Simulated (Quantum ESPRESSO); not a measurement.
Quantum ESPRESSO run on CoF2 (Cmm2, 6 atoms in the cell): self-consistent single point.

Level of theory: LDA (PZ), GBRV 1.5 ultrasoft (LDA) pseudopotentials (plane waves; Quantum ESPRESSO).

```xyz
6
Lattice="4.6203 0.0000 0.0000 0.0000 4.6203 0.0000 0.0000 0.0000 3.1832" Properties=species:S:1:pos:R:3 pbc="T T T"
Co     0.0000     0.0000     0.0500
Co     2.3102     2.3102     1.5916
F      1.4061     1.4061     0.0000
F      3.2142     3.2142     0.0000
F      0.9040     3.7163     1.5916
F      3.7163     0.9040     1.5916
```
Moments meant for the start (each program seeds them in its own way; μB, in the order of the atoms Co Co F F F F): 3.0 3.0 0.0 0.0 0.0 0.0.

Reference input (self-consistent single point, DFT, LDA (PZ), plane waves, GBRV 1.5 ultrasoft (LDA) pseudopotentials): ecutwfc = 50 Ry; ecutrho = 400 Ry; occupations = smearing; smearing = fd; degauss = 0.000734986 Ry; nspin = 2; potentials = {Co: co_lda_v1.2.uspp.F.UPF, F: f_lda_v1.4.uspp.F.UPF}; K_POINTS = automatic 3 3 4 0 0 0; conv_thr = 1e-09 Ry; mixing_beta = 0.4. This run's input differs from it in these lines:

```diff
@@ -15,5 +15,3 @@
   ecutrho = 400,
-  occupations = 'smearing',
-  smearing = 'fd',
-  degauss = 0.000734986,
+  occupations = 'tetrahedra_opt',
   nspin = 2,
```

Output, abridged:

```
     Self-consistent Calculation

     iteration #  1     ecut=    50.00 Ry     beta= 0.40

     total energy              =    -788.92668181 Ry
     estimated scf accuracy    <       4.94712763 Ry

     total magnetization       =     6.83 Bohr mag/cell
     absolute magnetization    =     6.90 Bohr mag/cell

     iteration #  2     ecut=    50.00 Ry     beta= 0.40

     total energy              =    -789.22969474 Ry
     estimated scf accuracy    <       9.80140084 Ry

     total magnetization       =     2.74 Bohr mag/cell
     absolute magnetization    =     2.75 Bohr mag/cell

     iteration #  3     ecut=    50.00 Ry     beta= 0.40

   [... lines left out ...]

   [... 95 blocks of this kind left out ...]

     iteration # 99     ecut=    50.00 Ry     beta= 0.40

     total energy              =    -790.96049226 Ry
     estimated scf accuracy    <       0.00018808 Ry

     total magnetization       =     6.00 Bohr mag/cell
     absolute magnetization    =     6.03 Bohr mag/cell

     iteration #100     ecut=    50.00 Ry     beta= 0.40

     total energy              =    -790.96049233 Ry
     estimated scf accuracy    <       0.00032577 Ry

     total magnetization       =     6.00 Bohr mag/cell
     absolute magnetization    =     6.03 Bohr mag/cell
     End of self-consistent calculation

     convergence NOT achieved after 100 iterations: stopping

   JOB DONE.
```

The run ended unconverged after 100 iterations. 

The starting cell comes from a database of computed structures (which also holds hypothetical and non-ambient phases and stackings), without a prior relaxation at this level. Its lattice was rescaled by up to half a per cent. One atom was moved a little off its site on purpose.

Cost on one core of a shared machine: roughly 4 min.
